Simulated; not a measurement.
Point defect V_Ta in metastable TaN (P-6m2)

These are PBE, PAW (plane waves to 420 eV) values and carry that method's errors. Cell and caveats: 96-site cell; 4×4×3 shifted k-points; start: the Ta site; no spin–orbit coupling; energies good to tenths of an eV; the relaxation kept the symmetry of the starting site; flagged in the runs: a host that isn't quite at rest in this cell.

Neighbours after relaxation, in Å: of the emptied site: N 2.34, N 2.34, N 2.34, N 2.34, N 2.34, N 2.34.

Formation energies E_f are those of the neutral cell. Chemical conditions: N-rich (Δμ(Ta) = -1.51 eV, bounded by Ta3N5 (Cmcm); only phases computed here count, gases as isolated molecules at 0 K); Ta-rich (Δμ(Ta) = -0.47 eV, bounded by Ta2N (P-31m); only phases computed here count, gases as isolated molecules at 0 K). Reference phases: Ta: bcc Ta.

| charge | moment (μB) | largest move off a lattice site (Å) | E_f, N-rich (eV) | E_f, Ta-rich (eV) |
|---|---|---|---|---|
| 0 | not spin-polarised | 0.13 | 1.78 | 2.81 |

Flagged in the runs: a host that isn't quite at rest in this cell.

All states together cost roughly 100 core-minutes.
